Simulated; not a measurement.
Starting structure for a constructed model of the (111)A surface of 3C silicon carbide, Si-terminated, (√3x√3)R30° Sn adatom at T4 (bottom of the slab: 3 H on 3 bottom sites).

```xyz
28
Lattice="4.6457 2.6822 0.0000 -4.6457 2.6822 0.0000 0.0000 0.0000 27.5000" Properties=species:S:1:pos:R:3 pbc="T T T"
C      0.0000     0.0000     9.2620
C     -1.5486     2.6822     9.2620
C      1.5486     2.6822     9.2620
Si    -1.5486     0.8941     9.8942
Si     1.5486     0.8941     9.8942
Si     0.0000     3.5763     9.8942
C     -1.5486     0.8941    11.7908
C      1.5486     0.8941    11.7908
C      0.0000     3.5763    11.7908
Si    -3.0971     1.7881    12.4230
Si     0.0000     1.7881    12.4230
Si     3.0971     1.7881    12.4230
C     -3.0971     1.7881    14.3196
C      0.0000     1.7881    14.3196
C      3.0971     1.7881    14.3196
Si     0.0000     0.0000    14.9518
Si    -1.5486     2.6822    14.9518
Si     1.5486     2.6822    14.9518
C      0.0000     0.0000    16.8483
C     -1.5486     2.6822    16.8483
C      1.5486     2.6822    16.8483
Si    -1.5486     0.8941    17.4805
Si     1.5486     0.8941    17.4805
Si     0.0000     3.5763    17.4805
H      0.0000     0.0000     8.1320
H     -1.5486     2.6822     8.1320
H      1.5486     2.6822     8.1320
Sn     0.0000     0.0000    19.3680
```

Method: PBE (plane waves to 420 eV, PAW).

Model: 28-atom slab, 11.2 Å thick at the start with caps and adatoms (thin: gaps and levels are the slab's own), 6x6x1 mesh, Fermi-Dirac 0.025 eV, dipole correction, 6 atoms held, the rest relaxed; symmetry of the start imposed; spin-polarised, no spin-orbit, no U. Held atoms (counted from 1): 1, 2, 3, 4, 5, 6.

### Question
Which atoms move most when this structure relaxes, how far, and what energy is gained?

### Answer
the energy falls by 0.44 eV. In PBE it is, or lies within 0.01 eV a 1x1 cell of, the lowest of the 2 structures of its composition computed so far; subsurface sites and larger cells were not tried. Moves over a fifth of the largest (Å, atoms counted from 1):

```json
[
 {"atom": "Sn28", "Δx": "0.00", "Δy": "0.00", "Δz": "0.23"},
 {"atom": "C19", "Δx": "0.00", "Δy": "0.00", "Δz": "-0.12"},
 {"atom": "Si16", "Δx": "0.00", "Δy": "0.00", "Δz": "-0.06"},
 {"atom": "C20", "Δx": "0.00", "Δy": "0.00", "Δz": "0.06"},
 {"atom": "C21", "Δx": "0.00", "Δy": "0.00", "Δz": "0.06"},
 {"atom": "Si22", "Δx": "0.04", "Δy": "-0.02", "Δz": "0.01"},
 {"atom": "Si23", "Δx": "-0.04", "Δy": "-0.02", "Δz": "0.01"},
 {"atom": "Si24", "Δx": "0.00", "Δy": "0.05", "Δz": "0.01"}
]
```

Path of the relaxation:

```
step  E − E_final (eV)
----  ----------------
1                0.443
2                0.052
3                0.006
4                0.000
5                0.000
```
